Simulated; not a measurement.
```
CELL_PARAMETERS angstrom
      4.67736     0.00000     0.00000
     -2.33868     4.05071     0.00000
      0.00000     0.00000    15.30701
ATOMIC_POSITIONS crystal
  Cd 0.00000 0.00000 0.00001
  Te 0.00000 0.00000 0.18762
  Cd 0.66667 0.33333 0.25011
  Te 0.66667 0.33333 0.43726
  Cd 0.33333 0.66667 0.50001
  Te 0.33333 0.66667 0.68762
  Cd 0.66667 0.33333 0.75011
  Te 0.66667 0.33333 0.93726
```

Methods: PBE (plane waves to 420 eV, PAW); HSE06 (plane waves to 420 eV, PAW). Geometries and values that name no level are of the first. Spin–orbit coupling is left out; with elements this heavy it can move edges by tenths of an eV. Its k-point mesh 9×9×3, Fermi–Dirac width 0.01 eV. HSE06 ran on meshes of its own (6×6×2); its edges and gaps are taken over the mesh and over extra points off it, mostly where PBE has its edges.

Question: Which polytype is this, and how does it compare with the cubic form?

Answer: CdTe 4H (hchc), stacking ACBC, hexagonality 50 %, space group P6_3mc (a stacking that need not occur in nature); +1.9 meV/atom against 3C, layer spacing over a = 0.8181 (ideal 0.8165), HSE06 gap 1.44 eV.
